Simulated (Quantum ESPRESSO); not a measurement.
Input and output of a self-consistent single point for Mg₆NbSi (Amm2, 8 atoms in the cell) (Quantum ESPRESSO).

Level of theory: PBEsol, GBRV 1.5 ultrasoft (PBESOL) pseudopotentials (plane waves; Quantum ESPRESSO).

```xyz
8
Lattice="4.8173 0.0000 0.0000 0.0000 3.1255 5.3069 0.0000 -3.1255 5.3069" Properties=species:S:1:pos:R:3 pbc="T T T"
Mg     0.0000    -1.5355     6.2231
Mg     0.0000     1.5355     6.2231
Mg     0.0000     0.0000     3.5423
Mg     2.4086    -1.5812     4.4499
Mg     2.4086     1.5812     4.4499
Mg     2.4086     0.0000     1.7811
Nb     2.4086     0.0000     7.2094
Si     0.0000     0.0000     8.5763
```

Reference input (self-consistent single point, DFT, PBEsol, plane waves, GBRV 1.5 ultrasoft (PBESOL) pseudopotentials): ecutwfc = 40 Ry; ecutrho = 320 Ry; occupations = smearing; smearing = marzari-vanderbilt; degauss = 0.0073499 Ry; potentials = {Mg: mg_pbesol_v1.4.uspp.F.UPF, Nb: nb_pbesol_v1.uspp.F.UPF, Si: si_pbesol_v1.uspp.F.UPF}; K_POINTS = automatic 4 4 4 0 0 0; conv_thr = 1e-10 Ry; mixing_beta = 0.7. This run's input differs from it in these lines:

```diff
@@ -15,4 +15,4 @@
  occupations = 'smearing',
- smearing = 'marzari-vanderbilt',
- degauss = 0.0073499,
+ smearing = 'fermi-dirac',
+ degauss = 0.0147,
 /
```

Output (repeated stretches shortened):

```
     Self-consistent Calculation

     iteration #  1     ecut=    40.00 Ry     beta= 0.70

     total energy              =    -877.39693171 Ry
     estimated scf accuracy    <       1.57744056 Ry

     iteration #  2     ecut=    40.00 Ry     beta= 0.70

     total energy              =    -876.21393591 Ry
     estimated scf accuracy    <      14.12131721 Ry

     iteration #  3     ecut=    40.00 Ry     beta= 0.70

     total energy              =    -878.02930808 Ry
     estimated scf accuracy    <       1.00256900 Ry

   [... 8 blocks of this kind left out ...]

     iteration # 12     ecut=    40.00 Ry     beta= 0.70

     total energy              =    -878.14319400 Ry
     estimated scf accuracy    <          3.5E-10 Ry

     iteration # 13     ecut=    40.00 Ry     beta= 0.70
     End of self-consistent calculation

     the Fermi energy is     7.5536 ev

!    total energy              =    -878.14319400 Ry
     estimated scf accuracy    <          4.1E-11 Ry
     smearing contrib. (-TS)   =      -0.04697369 Ry
     internal energy E=F+TS    =    -878.09622031 Ry

     convergence has been achieved in  13 iterations

     Forces acting on atoms (cartesian axes, Ry/au):

     atom    1 type  1   force =     0.00000000    0.00045956   -0.00007639
     atom    2 type  1   force =     0.00000000   -0.00045956   -0.00007639
     atom    3 type  1   force =     0.00000000    0.00000000   -0.00020294
     atom    4 type  1   force =     0.00000000   -0.00080817    0.00006519
     atom    5 type  1   force =     0.00000000    0.00080817    0.00006519
   [... lines left out ...]

     Total force =     0.002865     Total SCF correction =     0.000025

          total   stress  (Ry/bohr**3)                   (kbar)     P=      -11.09
  -0.00005279   0.00000000   0.00000000           -7.77        0.00        0.00
   0.00000000  -0.00010572   0.00000000            0.00      -15.55        0.00
   0.00000000   0.00000000  -0.00006766            0.00        0.00       -9.95

   JOB DONE.
```

The run converged in 13 iterations. Against the reference run the free energy falls by 40.7 meV/atom, the pressure goes from -1.46 to -1.11 GPa and the largest force goes from 0.197 to 0.050 eV/Å. The free energy falls through the -TS term of the broader smearing, while the internal energy rises. Both runs use the same 4 4 4 k-mesh, whose convergence was not tested, so the changes in force and pressure may come largely from the mesh and don't show that the atoms are closer to equilibrium.

The starting cell comes from a database of computed structures (which also holds hypothetical and non-ambient phases and stackings), without a prior relaxation at this level. Spin polarisation is off.

Cost on one core of a shared machine: roughly 4 min.
